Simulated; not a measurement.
Start from YN in the rock salt structure (space group Fm-3m, No. 225; a = 4.8562 Å).

Calculations: unnamed code, PBEsol, PAW, cutoff 420 eV, scalar-relativistic without spin-orbit coupling.

For the base:

| Property | Result |
|---|---|
| Shortest interatomic distance | 242.8 pm |
| Hole mass | 0.16, 0.99, 0.99 mₑ (at Γ) |
| Smallest direct gap | 0.45 eV |

Perturbation: hydrostatic tension (pressure −1 GPa).

Task: Estimate the electron mass under this tension, and the effect on the shortest interatomic distance, hole mass and smallest direct gap.

Result: The electron mass is 1.3 mₑ along k, 0.088 mₑ across (at X); the shortest interatomic distance rises by 0.5 pm (242.8 pm → 243.3 pm); the hole mass (degenerate bands, along [100]) is still 0.16, 0.99, 0.99 mₑ (at Γ); the smallest direct gap rises by 0.02 eV (0.45 eV → 0.47 eV).

Load acts through the strain it causes; cell and atoms are relaxed under it. Effective masses come from finite differences of ±0.01 Å⁻¹. Along k means along the line from Γ to the band edge. Whether these cells are dynamically stable was not tested. The base started in P3_121 and relaxed to Fm-3m at this level. A zero or small gap of YN can be the functional's error rather than a property of the material.
